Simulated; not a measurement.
# A computed series for CsPbCl3: response to strain

Base system: CsPbCl₃ in the cubic perovskite structure (space group Pm-3m, No. 221; a = 5.736 Å). Axes: x, y, z lie along the cube axes.

Strains are applied to the cell and any free atomic positions relax; under biaxial strain the out-of-plane vector relaxes too.

Computed with Kohn–Sham DFT with the PBE functional, run with PAW and 420 eV plane waves, spin-orbit coupling left out.

Notes on the quantities. in-plane stress: mean in-plane stress (compression positive); energy relative to the base: free energy F.

```json
[
 {"change": "base", "out-of-plane strain": "–", "in-plane stress": "–", "energy relative to the base": "0 meV/atom"},
 {"change": "biaxial strain −3.00 %, plane normal [001], relaxed out of plane", "out-of-plane strain": "+1.08 %", "in-plane stress": "+2.0 GPa", "energy relative to the base": "+13 meV/atom"},
 {"change": "biaxial strain −2.40 %, plane normal [001], relaxed out of plane", "out-of-plane strain": "+0.85 %", "in-plane stress": "+1.5 GPa", "energy relative to the base": "+8.1 meV/atom"},
 {"change": "biaxial strain −1.80 %, plane normal [001], relaxed out of plane", "out-of-plane strain": "+0.63 %", "in-plane stress": "+1.1 GPa", "energy relative to the base": "+4.5 meV/atom"},
 {"change": "biaxial strain −1.20 %, plane normal [001], relaxed out of plane", "out-of-plane strain": "+0.41 %", "in-plane stress": "+0.7 GPa", "energy relative to the base": "+1.9 meV/atom"},
 {"change": "biaxial strain −0.60 %, plane normal [001], relaxed out of plane", "out-of-plane strain": "+0.20 %", "in-plane stress": "+0.3 GPa", "energy relative to the base": "+0.5 meV/atom"}
]
```

Whether these cells are dynamically stable was not tested. Many cubic perovskites are stable only at high temperature; tilts and polar distortions were not tested. This is not the structure that CsPbCl3 has at room temperature and ambient pressure.
